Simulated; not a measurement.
A structure of (Ti,Sn)O2 alloy cell SnTi3O8 (monoclinic (baddeleyite) start) off equilibrium:

```
CELL_PARAMETERS angstrom
     10.02196    -0.02367    -0.91511
     -0.02441     9.31934    -0.03661
      0.46454    -0.02290     5.61712
ATOMIC_POSITIONS crystal
  Ti 0.12270 0.24329 0.67632
  Ti 0.13099 0.74730 0.67729
  Ti 0.62861 0.24248 0.66094
  Ti 0.61673 0.74970 0.68083
  Ti 0.37206 0.25097 0.33353
  Ti 0.37673 0.75529 0.32509
  Ti 0.88052 0.25410 0.32527
  Sn 0.87551 0.75256 0.33962
  Ti 0.36789 0.49309 0.81437
  Sn 0.37450 0.00354 0.83840
  Sn 0.87765 0.49879 0.83035
  Ti 0.87350 0.99916 0.83093
  Ti 0.12274 0.99800 0.18300
  Ti 0.13600 0.50280 0.17944
  Ti 0.63200 0.00541 0.17696
  Sn 0.61908 0.49591 0.16808
  O  0.04230 0.11448 0.87745
  O  0.04856 0.61974 0.88424
  O  0.55017 0.11768 0.87787
  O  0.53397 0.61456 0.87855
  O  0.44625 0.38063 0.11550
  O  0.46210 0.88583 0.12148
  O  0.96325 0.38357 0.11972
  O  0.96327 0.89406 0.11239
  O  0.46005 0.36555 0.61572
  O  0.46046 0.85955 0.61214
  O  0.96504 0.35632 0.60511
  O  0.96189 0.86609 0.62681
  O  0.04157 0.13527 0.37888
  O  0.04763 0.63138 0.38473
  O  0.53949 0.13708 0.37649
  O  0.53307 0.64255 0.38966
  O  0.20692 0.38851 0.87305
  O  0.20404 0.88251 0.88515
  O  0.70436 0.37776 0.87948
  O  0.70970 0.88681 0.87806
  O  0.28661 0.11702 0.12268
  O  0.29270 0.61441 0.12420
  O  0.79386 0.11191 0.12602
  O  0.78741 0.61540 0.10204
  O  0.28623 0.14338 0.60841
  O  0.29008 0.63512 0.62348
  O  0.79255 0.13280 0.62742
  O  0.77843 0.63707 0.60531
  O  0.21119 0.36710 0.37582
  O  0.21000 0.86585 0.38194
  O  0.71713 0.35550 0.38912
  O  0.70249 0.87212 0.38066
```

Calculation: PBE (plane waves to 420 eV, PAW). Spin–orbit coupling is left out; the runs are not spin-polarised. Its k-point mesh 2×2×4, Fermi–Dirac width 0.01 eV.

Problem. What forces act on the atoms (eV/Å, in the order given), and what is the pressure?

Solution. 
```csv
atom,Fx,Fy,Fz
Ti1,-0.093,-0.026,0.045
Ti2,0.129,-0.012,0.152
Ti3,0.198,0.084,0.105
Ti4,-0.044,-0.140,0.117
Ti5,-0.114,0.015,-0.111
Ti6,0.178,-0.095,-0.057
Ti7,0.063,0.045,-0.017
Sn8,-0.126,0.047,-0.061
Ti9,0.108,0.076,-0.176
Sn10,0.036,-0.005,-0.049
Sn11,-0.178,-0.047,-0.136
Ti12,-0.006,-0.041,-0.108
Ti13,-0.111,-0.014,0.138
Ti14,0.001,-0.036,0.120
Ti15,0.128,-0.101,0.063
Sn16,0.023,0.019,0.051
O17,-0.001,0.045,0.012
O18,-0.060,-0.019,-0.043
O19,-0.159,-0.031,-0.008
O20,-0.017,-0.022,-0.056
O21,0.099,0.010,-0.014
O22,-0.019,0.045,0.010
O23,0.024,-0.008,0.025
O24,0.102,-0.012,-0.007
O25,-0.022,-0.087,0.024
O26,-0.063,0.033,-0.100
O27,-0.014,0.013,-0.001
O28,0.047,-0.039,0.015
O29,0.081,0.001,0.028
O30,-0.012,0.019,-0.021
O31,-0.050,0.030,0.000
O32,0.000,0.053,0.031
O33,0.073,-0.015,0.092
O34,0.042,0.054,-0.028
O35,0.012,-0.041,-0.077
O36,0.057,0.064,0.079
O37,0.052,0.024,0.031
O38,-0.127,-0.025,-0.018
O39,-0.111,-0.023,-0.066
O40,0.065,0.137,0.078
O41,0.013,-0.031,0.029
O42,-0.182,0.105,0.007
O43,-0.130,0.072,-0.012
O44,0.110,-0.046,-0.029
O45,0.072,-0.078,-0.036
O46,-0.016,0.011,0.004
O47,-0.062,0.037,0.005
O48,0.000,-0.049,-0.032
```

Pressure: -0.96 GPa.
